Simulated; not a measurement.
Consider the strain energy of Pt, cell A over cell B. The value is E(A) − E(B), in meV per atom.

A: Pt (fcc, Fm-3m), 32 atoms in the cell, strained: lattice held at the given values, k-point mesh 5×5×5 on the run's own vectors.
```
CELL_PARAMETERS angstrom
      7.92500     0.00000     0.00000
      0.00000     7.92500     0.00000
      0.00000     0.00000     7.92500
ATOMIC_POSITIONS crystal
  Pt 0.00000 0.00000 0.00000
  Pt 0.00000 0.25000 0.25000
  Pt 0.25000 0.00000 0.25000
  Pt 0.25000 0.25000 0.00000
  Pt 0.00000 0.00000 0.50000
  Pt 0.00000 0.25000 0.75000
  Pt 0.25000 0.00000 0.75000
  Pt 0.25000 0.25000 0.50000
  Pt 0.00000 0.50000 0.00000
  Pt 0.00000 0.75000 0.25000
  Pt 0.25000 0.50000 0.25000
  Pt 0.25000 0.75000 0.00000
  Pt 0.00000 0.50000 0.50000
  Pt 0.00000 0.75000 0.75000
  Pt 0.25000 0.50000 0.75000
  Pt 0.25000 0.75000 0.50000
  Pt 0.50000 0.00000 0.00000
  Pt 0.50000 0.25000 0.25000
  Pt 0.75000 0.00000 0.25000
  Pt 0.75000 0.25000 0.00000
  Pt 0.50000 0.00000 0.50000
  Pt 0.50000 0.25000 0.75000
  Pt 0.75000 0.00000 0.75000
  Pt 0.75000 0.25000 0.50000
  Pt 0.50000 0.50000 0.00000
  Pt 0.50000 0.75000 0.25000
  Pt 0.75000 0.50000 0.25000
  Pt 0.75000 0.75000 0.00000
  Pt 0.50000 0.50000 0.50000
  Pt 0.50000 0.75000 0.75000
  Pt 0.75000 0.50000 0.75000
  Pt 0.75000 0.75000 0.50000
```

B: Pt (fcc, Fm-3m), 1 atom in the cell, k-point mesh 26×26×26 on the run's own vectors.
```xyz
1
Lattice="0.0000 1.9861 1.9861 1.9861 0.0000 1.9861 1.9861 1.9861 0.0000" Properties=species:S:1:pos:R:3 pbc="T T T"
Pt     0.0000     0.0000     0.0000
```

Plane-wave PAW calculations with the program, its default PAW set, cutoff 420 eV, 500 eV for r2SCAN. The structures are at rest with PBE, within the held lattices; other levels are single points on them. Neutral cells; Fermi-Dirac smearing of at most 0.10 eV in the solids, energies taken to zero width. The lattices are those relaxed with PBE or held as stated, so at other levels the solids can be strained, which adds to the spread. Larger cells are relaxed from a start prepared with the learned potential CHGNet, on a coarser mesh till forces fall under 0.03 eV/Å, which some starts already meet. A dispersion term (D3(BJ), or D4 for r2SCAN) was computed beside these levels and is taken off wherever the name lacks it. No zero-point or thermal terms. Cells are local rest points, mostly with their start's symmetry. The runs are scalar-relativistic, without spin-orbit coupling.

Levels: PBE, PBE+D3(BJ), PBEsol, RPBE, r2SCAN, r2SCAN+D4.

Say for each level which of the two is the more stable.

too close to call: PBE (0), RPBE (3); Pt (fcc, Fm-3m) (A): PBE+D3(BJ) (-6), PBEsol (-8), r2SCAN (-5), r2SCAN+D4 (-6) (values in meV/atom; within 4 meV/atom of zero counts as too close to call). The levels span 11 meV/atom, from PBEsol (-8) to RPBE (3).
